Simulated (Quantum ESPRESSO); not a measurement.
Worked example: self-consistent single point of ZnCo2 (P-3m1, 3 atoms in the cell) in Quantum ESPRESSO

Method of the run: LDA (PZ), PSlibrary PAW (LDA) pseudopotentials (plane waves; Quantum ESPRESSO 7.5).

The input file:

```fortran
&control
 calculation = 'scf'
 prefix = 'scf'
 outdir = './out'
 pseudo_dir = './'
 tprnfor = .true.
 tstress = .true.
/
&system
 ibrav = 4
 A = 2.58726968
 C = 6.24989900
 nat = 3
 ntyp = 2
 ecutwfc = 55
 ecutrho = 330
 occupations = 'smearing'
 smearing = 'gauss'
 degauss = 0.0073499
 nspin = 2
 starting_magnetization(2) = 0.333
/
&electrons
 conv_thr = 1.0d-10
 mixing_beta = 0.4
/
ATOMIC_SPECIES
Zn    65.3800  Zn.pz-dn-kjpaw_psl.1.0.0.UPF
Co    58.9332  Co.pz-n-kjpaw_psl.1.0.0.UPF
ATOMIC_POSITIONS angstrom
Zn    0.00000000    0.00000000    0.00000000
Co    0.00000000    1.49376085    4.08287152
Co    1.29363484    0.74688042    2.16702748
K_POINTS automatic
10 10 4  0 0 0
```

The program printed (abridged):

```
     file Zn.pz-dn-kjpaw_psl.1.0.0.UPF: wavefunction(s)  4S 3D renormalized
     file Co.pz-n-kjpaw_psl.1.0.0.UPF: wavefunction(s)  4S 3D renormalized
     G-vector sticks info
     --------------------
     sticks:   dense  smooth     PW     G-vecs:    dense   smooth      PW
     Sum         547     361    109                24735    13531    2287

     bravais-lattice index     =            4
     lattice parameter (alat)  =       4.8892  a.u.
     unit-cell volume          =     244.5027 (a.u.)^3
     number of atoms/cell      =            3
     number of atomic types    =            2
     number of electrons       =        30.00
     number of Kohn-Sham states=           19
     kinetic-energy cutoff     =      55.0000  Ry
     charge density cutoff     =     330.0000  Ry
     scf convergence threshold =      1.0E-10
     mixing beta               =       0.4000
     number of iterations used =            8  plain     mixing
     Exchange-correlation= SLA  PZ   NOGX NOGC
                           (   1   1   0   0   0   0   0)

     crystal axes: (cart. coord. in units of alat)
               a(1) = (   1.000000   0.000000   0.000000 )
               a(2) = (  -0.500000   0.866025   0.000000 )
               a(3) = (   0.000000   0.000000   2.415635 )

     reciprocal axes: (cart. coord. in units 2 pi/alat)
               b(1) = (  1.000000  0.577350 -0.000000 )
               b(2) = (  0.000000  1.154701  0.000000 )
               b(3) = (  0.000000 -0.000000  0.413970 )

     ./Zn.pz-dn-kjpaw_psl.1.0.0.UPF
     Pseudo is Projector augmented-wave + core cor, Zval = 12.0
     Shape of augmentation charge: PSQ
     Using radial grid of 1201 points,  6 beta functions with:
     Q(r) pseudized with 0 coefficients

     ./Co.pz-n-kjpaw_psl.1.0.0.UPF
     Pseudo is Projector augmented-wave + core cor, Zval =  9.0
     Shape of augmentation charge: PSQ
     Using radial grid of 1193 points,  6 beta functions with:
     Q(r) pseudized with 0 coefficients

     atomic species   valence    mass     pseudopotential
     Zn               12.00    65.38000     Zn( 1.00)
     Co                9.00    58.93320     Co( 1.00)

     Starting magnetic structure
     atomic species   magnetization
     Zn              0.000
     Co              0.333

     12 Sym. Ops., with inversion, found

   Cartesian axes

     site n.     atom                  positions (alat units)
         1        Zn     tau(   1) = (   0.0000000   0.0000000   0.0000000  )
         2        Co     tau(   2) = (   0.0000000   0.5773503   1.5780618  )
         3        Co     tau(   3) = (   0.5000000   0.2886751   0.8375731  )

     number of k points=    50  Gaussian smearing, width (Ry)=  0.0073
                       cart. coord. in units 2pi/alat
        k(    1) = (   0.0000000   0.0000000   0.0000000), wk =   0.0025000
        k(    2) = (   0.0000000   0.0000000   0.1034925), wk =   0.0050000
        k(    3) = (   0.0000000   0.0000000  -0.2069849), wk =   0.0025000
   [... 47 lines left out ...]

     Dense  grid:    24735 G-vectors     FFT dimensions: (  30,  30,  72)

     Smooth grid:    13531 G-vectors     FFT dimensions: (  24,  24,  60)

     Initial potential from superposition of free atoms

     starting charge      29.9969, renormalised to      30.0000

     Self-consistent Calculation

     iteration #  1     ecut=    55.00 Ry     beta= 0.40
     Davidson diagonalization with overlap
     ethr =  1.00E-02,  avg # of iterations =  2.1

     total energy              =    -552.92087095 Ry
     estimated scf accuracy    <       0.30200509 Ry

     total magnetization       =     3.20 Bohr mag/cell
     absolute magnetization    =     3.27 Bohr mag/cell

     iteration #  2     ecut=    55.00 Ry     beta= 0.40
     Davidson diagonalization with overlap
     ethr =  1.01E-03,  avg # of iterations =  3.7

     total energy              =    -552.95893447 Ry
     estimated scf accuracy    <       1.16169264 Ry

     total magnetization       =     3.62 Bohr mag/cell
     absolute magnetization    =     3.73 Bohr mag/cell

     iteration #  3     ecut=    55.00 Ry     beta= 0.40
     Davidson diagonalization with overlap
     ethr =  1.01E-03,  avg # of iterations =  2.0

     total energy              =    -553.08589967 Ry
     estimated scf accuracy    <       0.01140840 Ry

     total magnetization       =     3.24 Bohr mag/cell
     absolute magnetization    =     3.40 Bohr mag/cell

   [... 11 blocks of this kind left out ...]

     iteration # 15     ecut=    55.00 Ry     beta= 0.40
     Davidson diagonalization with overlap
     ethr =  2.11E-12,  avg # of iterations =  2.3

     total energy              =    -553.09373675 Ry
     estimated scf accuracy    <          1.3E-10 Ry

     total magnetization       =     2.96 Bohr mag/cell
     absolute magnetization    =     3.25 Bohr mag/cell

     iteration # 16     ecut=    55.00 Ry     beta= 0.40
     Davidson diagonalization with overlap
     ethr =  4.41E-13,  avg # of iterations =  2.0

     Magnetic moment per site  (integrated on atomic sphere of radius R)
     atom   1 (R=0.413)  charge= 10.6971  magn= -0.0307
     atom   2 (R=0.387)  charge=  7.4450  magn=  1.5407
     atom   3 (R=0.387)  charge=  7.4450  magn=  1.5407

     End of self-consistent calculation

     Number of k-points >= 100: set verbosity='high' to print the bands.

     the Fermi energy is    12.5282 ev

!    total energy              =    -553.09373675 Ry
     estimated scf accuracy    <          4.9E-12 Ry
     smearing contrib. (-TS)   =      -0.00124370 Ry
     internal energy E=F+TS    =    -553.09249305 Ry

     The total energy is F=E-TS. E is the sum of the following terms:
     one-electron contribution =     -57.58900262 Ry
     hartree contribution      =      71.70847792 Ry
     xc contribution           =    -110.55292908 Ry
     ewald contribution        =    -201.27131716 Ry
     one-center paw contrib.   =    -255.38772210 Ry

     total magnetization       =     2.96 Bohr mag/cell
     absolute magnetization    =     3.25 Bohr mag/cell

     convergence has been achieved in  16 iterations

     Forces acting on atoms (cartesian axes, Ry/au):

     atom    1 type  1   force =     0.00000000    0.00000000    0.00000000
     atom    2 type  2   force =     0.00000000    0.00000000   -0.00933842
     atom    3 type  2   force =     0.00000000   -0.00000000    0.00933842

     Total force =     0.013207     Total SCF correction =     0.000004

          total   stress  (Ry/bohr**3)                   (kbar)     P=     -192.09
  -0.00129961  -0.00000000   0.00000000         -191.18       -0.00        0.00
  -0.00000000  -0.00129961  -0.00000000           -0.00     -191.18       -0.00
   0.00000000   0.00000000  -0.00131814            0.00        0.00     -193.90

   JOB DONE.
```

The run converged in 16 iterations.

The starting cell comes from a database of computed structures (which also holds hypothetical and non-ambient phases and stackings), without a prior relaxation at this level. Its lattice was rescaled by a random factor within 2.5 % of one. The magnetic order is the one reached from the typed start; others were not searched systematically. With a pressure of about -19 GPa the cell is away from its equilibrium volume at this level.

Cost on one core of a shared machine: roughly 2 min.
